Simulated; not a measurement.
Consider ZnSe in the zinc blende structure (space group F-43m, No. 216; a = 5.733 Å).

(Cell as relaxed with PBE.)

Levels (PAW): PBE (420 eV, scalar-relativistic without spin-orbit coupling); r2SCAN (500 eV, spin-orbit coupling left out).

Each level relaxes its own structure.

| base | PBE | r2SCAN |
|---|---|---|
| volume per atom | 23.55 Å³ | 22.73 Å³ |
| lattice parameter a | 5.733 Å | 5.665 Å |
| band gap | 1.15 eV | 1.87 eV |

The change: electron doping at 5.0×10^21 cm⁻³ (0.236 per cell with PBE, 0.227 in r2SCAN's smaller cell), with a uniform compensating background at fixed cell and a 300 K Fermi–Dirac width.

```csv
quantity,PBE,r2SCAN
Fermi level relative to the doped band's edge (positive inside the band; to 0.05 eV),+1.85 eV,___
shift of the gap caused by the change,-0.08 eV,___
gap character,direct at Γ,___
```

**Question.** Predict the r2SCAN column.

**Answer.** 
- Fermi level relative to the doped band's edge (positive inside the band; to 0.05 eV), r2SCAN: +1.70 eV
- shift of the gap caused by the change, r2SCAN: -0.09 eV
- gap character, r2SCAN: direct at Γ

PBE's Fermi level from band edge lies 0.15 eV above r2SCAN's; the two agree on the shift of the gap caused by the change and gap character. Neither level is exact; r2SCAN is the comparison here, not a measurement.

Carriers are added with a uniform compensating background; total energy and stress of such cells depend on the potential's zero and are not compared. Relaxations keep the symmetry of their start, so a distortion to a lower symmetry or another phase is not found.
